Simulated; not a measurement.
Start from MoSe2 in the 2H-MoS2 type structure (space group P6_3/mmc, No. 194; a = 3.277 Å, c = 12.731 Å; layered, stacked along the Cartesian z axis).

Structures relaxed with DFT with PBE-D3(BJ), PAW potentials and a 420 eV plane-wave cutoff, no SOC, earlier PAW set.

Base:

Simulated powder pattern, Cu Kα1, λ = 1.54056 Å (kinematic, ideal powder, no thermal factors, no anomalous dispersion; the 8 strongest lines at most, above 2 %, up to 2θ = 90°):

```
2θ (°)  I/Imax (%)    hkl
------  ----------  -----
13.90           40  (002)
31.50           37  (100)
38.12          100  (103)
47.96           35  (105)
56.08           28  (110)
69.83           16  (203)
76.84          8.6  (205)
84.87           16  (118)
```

Modification: a fraction x = 0.375 of the Se sites is given to S, ordered in a cell of 12 atoms (starting symmetry P3m1) and fully relaxed.

Starting cell:

```xyz
12
Lattice="-1.6129 -2.7937 0.0000 -1.6129 2.7937 0.0000 0.0000 0.0000 -25.0647" Properties=species:S:1:pos:R:3 pbc="T T T"
Mo    -1.6129    -0.9312   -21.9316
Mo    -1.6129    -0.9312    -9.3993
Mo    -1.6129     0.9312   -15.6655
Mo    -1.6129     0.9312    -3.1331
Se    -1.6129    -0.9312   -17.3132
Se    -1.6129    -0.9312    -4.7809
S     -1.6129     0.9312   -23.5794
Se    -1.6129     0.9312   -11.0471
Se    -1.6129     0.9312   -20.2838
Se    -1.6129     0.9312    -7.7515
S     -1.6129    -0.9312   -14.0177
S     -1.6129    -0.9312    -1.4853
```

Q: Predict the new powder pattern.

A: 
Simulated powder pattern, Cu Kα1, λ = 1.54056 Å (kinematic, ideal powder, no thermal factors, no anomalous dispersion; the 8 strongest lines at most, above 2 %, up to 2θ = 90°):

| 2θ (°) | I/Imax (%) | hkl |
|---|---|---|
| 14.16 | 59 | (004) |
| 31.99 | 38 | (100) |
| 35.14 | 16 | (014) |
| 38.76 | 100 | (016) |
| 48.84 | 38 | (1 0 10) |
| 57.02 | 28 | (110) |
| 71.09 | 16 | (206) |
| 86.67 | 15 | (1 1 16) |

The indices refer to each structure's own conventional cell; one index is shown for lines that coincide. The space group is now P3m1 (No. 156).

Each cell is one ordered arrangement of few atoms, which overstates ordering effects compared with a random alloy. Stability against distortions was not tested.
